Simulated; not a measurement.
A computed series for BaAg2GeS4: response to strain

Start from BaAg₂GeS₄ (space group I-42m, No. 121; a = 6.846 Å, c = 8.279 Å). Axes: x, y, z lie along a, b, c of the conventional cell.

Strains are applied to the cell and any free atomic positions relax.

Level of theory: plane-wave PAW DFT at the PBE level (unnamed code 420 eV), spin-orbit coupling left out.

Notes on the quantities. energy relative to the base: free energy F.

```json
[
 {"case": "base", "volume per atom": "24.25 Å³", "smallest direct gap": "1.22 eV", "band gap": "0.55 eV", "energy relative to the base": "0 meV/atom", "electron mass": "0.27 mₑ along c, 0.18 mₑ across (at Γ)"},
 {"case": "uniaxial strain ε_zz = −3.00 %", "volume per atom": "23.52 Å³", "smallest direct gap": "1.08 eV", "band gap": "0.48 eV", "energy relative to the base": "+3.3 meV/atom", "electron mass": "0.28 mₑ along z, 0.18 mₑ across (at Γ)"},
 {"case": "uniaxial strain ε_zz = −2.25 %", "volume per atom": "23.71 Å³", "smallest direct gap": "___", "band gap": "___", "energy relative to the base": "___", "electron mass": "0.28 mₑ along z, 0.18 mₑ across (at Γ)"},
 {"case": "uniaxial strain ε_zz = −1.50 %", "volume per atom": "23.89 Å³", "smallest direct gap": "1.15 eV", "band gap": "0.52 eV", "energy relative to the base": "+0.8 meV/atom", "electron mass": "0.27 mₑ along z, 0.18 mₑ across (at Γ)"},
 {"case": "uniaxial strain ε_zz = −0.75 %", "volume per atom": "24.07 Å³", "smallest direct gap": "1.18 eV", "band gap": "0.53 eV", "energy relative to the base": "+0.2 meV/atom", "electron mass": "0.27 mₑ along z, 0.18 mₑ across (at Γ)"}
]
```

Problem. Some entries are withheld; estimate them.

Solution. 
- uniaxial strain ε_zz = −2.25 %, smallest direct gap: 1.11 eV
- uniaxial strain ε_zz = −2.25 %, band gap: 0.50 eV
- uniaxial strain ε_zz = −2.25 %, energy relative to the base: +1.8 meV/atom

Effective masses come from finite differences of ±0.01 Å⁻¹. Whether these cells are dynamically stable was not tested.
